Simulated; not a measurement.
System: PbI2 (P3m1, No. 156). Method: dielectric-dependent PBEsol hybrid (PAW).

Run with plane-wave cutoff 460 eV, 6×6×1 k mesh (along the axes of the cell as run), Fermi–Dirac smearing 0.01 eV, scalar-relativistic PAW data made under PBE.

Cell (relaxed with PBEsol):

```cif
data_I6Pb3
_chemical_formula_sum 'Pb3 I6'
_space_group_name_H-M_alt 'P3m1'
_space_group_IT_number 156
_space_group_name_Hall 'P 3 -2"'
_cell_length_a 4.54065
_cell_length_b 4.54065
_cell_length_c 21.27328
_cell_angle_alpha 90.000
_cell_angle_beta 90.000
_cell_angle_gamma 120.000
loop_
_atom_site_label
_atom_site_type_symbol
_atom_site_symmetry_multiplicity
_atom_site_Wyckoff_symbol
_atom_site_fract_x
_atom_site_fract_y
_atom_site_fract_z
_atom_site_occupancy
Pb1 Pb 1 a 0.00000 0.00000 0.66666 1
Pb2 Pb 1 b 0.33333 0.66667 0.33300 1
Pb3 Pb 1 b 0.33333 0.66667 0.00034 1
I1 I 1 c 0.66667 0.33333 0.42052 1
I2 I 1 c 0.66667 0.33333 0.08790 1
I3 I 1 b 0.33333 0.66667 0.57910 1
I4 I 1 a 0.00000 0.00000 0.91281 1
I5 I 1 a 0.00000 0.00000 0.24543 1
I6 I 1 c 0.66667 0.33333 0.75421 1
```

**Question.** Estimate the band gap and Γ–Γ gap that the calculation returns.

**Answer.** 
* **band gap**: 3.04 eV
* **Γ–Γ gap**: 3.23 eV

Note: the cell comes from a level without a dispersion term, which matters for the spacing of layers, chains or molecules; cell and atoms aren't relaxed at this level (largest force component 0.04 eV/Å).

Spin–orbit coupling is not included; with these elements it can move the gap by several tenths of an eV or more.

Static lattice: no zero-point or thermal effects.

The program is a first-principles code.
